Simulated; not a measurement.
The parent structure is BAs in the zinc blende structure (space group F-43m, No. 216; a = 4.7679 Å).

Structures relaxed with PBEsol (plane waves to 420 eV, PAW, no SOC).

Base:

Simulated powder pattern, Cu Kα1, λ = 1.54056 Å (kinematic, ideal powder, no thermal factors, no anomalous dispersion; the 8 strongest lines at most, above 2 %, up to 2θ = 90°):

```tsv
2θ (°)	I/Imax (%)	hkl
32.50	100	(111)
37.70	40	(200)
54.38	40	(220)
64.80	40	(311)
68.06	9.5	(222)
80.52	6.3	(400)
89.53	17	(331)
```

After one change:

Simulated powder pattern, Cu Kα1, λ = 1.54056 Å (kinematic, ideal powder, no thermal factors, no anomalous dispersion; the 8 strongest lines at most, above 2 %, up to 2θ = 90°):

```tsv
2θ (°)	I/Imax (%)
31.90	100
37.00	40
53.32	40
63.50	40
66.68	9.4
78.78	6.1
87.50	16
```

Task: What was done to the base? Ga replaces As, not B, in every option, and x(Ga) is the share of As sites it takes. These are hypothetical crystals.
A) x(Ga) = 0.25, 8 atoms, Pmm2
B) x(Ga) = 0.75, 8 atoms, P-43m
C) x(Ga) = 0.75, 8 atoms, P-4m2
D) x(Ga) = 0.667, 6 atoms, I-4m2

Result: B, x(Ga) = 0.75, 8 atoms, P-43m. Its volume per atom is 14.31 Å³ against 13.55 Å³, and its space group is P-43m (No. 215).

Each cell is one ordered arrangement of few atoms, which overstates ordering effects compared with a random alloy. Stability against distortions was not tested. All final runs are without spin polarisation. Under x(Ga) = 0.75, 8 atoms, P-4m2 and x(Ga) = 0.667, 6 atoms, I-4m2 the cell changed shape so far that it is another structure.

The program is an electronic-structure code.
